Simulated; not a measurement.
## Ge2Sb2Te5: response to strain

The parent structure is Ge$_{2}$Sb$_{2}$Te$_{5}$ (space group P-3m1, No. 164; a = 4.293 Å, c = 17.634 Å). Axes: x lies along a and z along c of the hexagonal cell.

Strains are applied to the cell and any free atomic positions relax; under biaxial strain the out-of-plane vector relaxes too.

Levels (PAW): PBE (420 eV, scalar-relativistic without spin-orbit coupling); PBEsol (420 eV, scalar-relativistic without spin-orbit coupling).

The base cell above is that of PBE; each level relaxes its own structures.

Notes on the quantities. pressure: mean of the normal stresses, compression positive.

```csv
case,"pressure, PBE","pressure, PBEsol"
"biaxial strain −1.81 %, plane normal [001], relaxed out of plane",1.0 GPa,1.0 GPa
"biaxial strain −1.51 %, plane normal [001], relaxed out of plane",0.8 GPa,0.9 GPa
"biaxial strain −0.89 %, plane normal [001], relaxed out of plane",0.46 GPa,0.51 GPa
"biaxial strain +2.15 %, plane normal [001], relaxed out of plane",-1.01 GPa,(withheld)
isotropic strain +0.62 %,-0.43 GPa,(withheld)
isotropic strain +1.42 %,-0.86 GPa,(withheld)
uniaxial strain ε_xx = −0.59 %,0.19 GPa,0.27 GPa
"strain tensor (xx, yy, zz, yz, xz, xy) = (+1.48, +0.79, −0.25, +0.11, −0.51, −0.42) %",-0.63 GPa,(withheld)
```

Task: What belongs in the blanks?

Result: 
- biaxial strain +2.15 %, plane normal [001], relaxed out of plane, pressure, PBEsol: -1.12 GPa
- isotropic strain +0.62 %, pressure, PBEsol: -0.72 GPa
- isotropic strain +1.42 %, pressure, PBEsol: -1.46 GPa
- strain tensor (xx, yy, zz, yz, xz, xy) = (+1.48, +0.79, −0.25, +0.11, −0.51, −0.42) %, pressure, PBEsol: -0.85 GPa

The two levels differ by at most about 0.6 GPa. They disagree on which case has the most negative pressure: the biaxial strain of +2.15 % in PBE, the isotropic strain of +1.42 % in PBEsol.

A case with no gap was solved on a k-mesh chosen for an insulator, which is coarse for it. Stability against distortions was not tested. The final runs are not spin-polarised.
